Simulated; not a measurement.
Energy of brookite TiO2 (space group No. 61) less that of anatase TiO2 (metastable phase), by level of theory

No measured value is used here.

```tsv
level (code)	value (meV/atom)
LDA	1
PBE	15
PBEsol	7
PBE-D3(BJ)	-1
PBE-D4	2
r²SCAN	5
r²SCAN-D4	0
r²SCAN+rVV10	-4
HSE06	18
```

LDA, PBE, PBEsol, PBE-D3(BJ), PBE-D4, r²SCAN, r²SCAN-D4, r²SCAN+rVV10: the relaxation could not lower the start's symmetry, so the cell can be a saddle point above a distorted one. Values are at the level's own equilibrium cell; under HSE06 this holds for anatase only, while brookite is kept at its r²SCAN cell, which makes the difference somewhat too high. The program's density-functional and Hartree–Fock values are scalar-relativistic unless marked +SOC, with PAW data made under PBE.

The program is a code for electronic structure.
